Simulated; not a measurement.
A structure of Ti2(Al,Sn)C alloy cell AlSnTi4C2 (211 MAX phase start) off equilibrium:

```xyz
16
Lattice="3.1327 0.0000 0.0000 0.0000 5.4261 0.0000 0.0000 0.0000 13.7724" Properties=species:S:1:pos:R:3 pbc="T T T"
Ti     3.1327     1.8087     1.2036
Ti     1.5664     4.5217     1.2036
Ti     1.5664     0.9043    12.7592
Ti     0.0000     3.6174    12.7592
Ti     1.5664     0.9043     7.8994
Ti     0.0000     3.6174     7.8994
Ti     3.1327     1.8087     5.6826
Ti     1.5664     4.5217     5.6826
Sn     3.1327     1.8087    10.3293
Sn     1.5664     4.5217    10.3293
Al     1.5664     0.9043     3.4431
Al     0.0000     3.6174     3.4431
C      0.0000     0.0000     0.0744
C      1.5664     2.7130     0.0744
C      0.0000     0.0000     6.8118
C      1.5664     2.7130     6.8118
```

These are PBE (plane waves to 420 eV, PAW) values and carry that method's errors. Spin–orbit coupling is left out; the runs are not spin-polarised. Its k-point mesh 10×6×3, Fermi–Dirac width 0.05 eV.

What forces act on the atoms (eV/Å, in the order given), and what is the pressure?


```csv
atom,Fx,Fy,Fz
Ti1,0.000,-0.003,0.112
Ti2,0.000,-0.003,0.112
Ti3,0.000,0.005,-0.626
Ti4,0.000,0.005,-0.626
Ti5,0.000,0.005,0.626
Ti6,0.000,0.005,0.626
Ti7,0.000,-0.003,-0.112
Ti8,0.000,-0.003,-0.112
Sn9,0.000,0.001,0.000
Sn10,0.000,0.001,0.000
Al11,0.000,0.006,0.000
Al12,0.000,0.006,0.000
C13,0.000,-0.005,0.132
C14,0.000,-0.005,0.132
C15,0.000,-0.005,-0.132
C16,0.000,-0.005,-0.132
```

Pressure: -0.10 GPa.
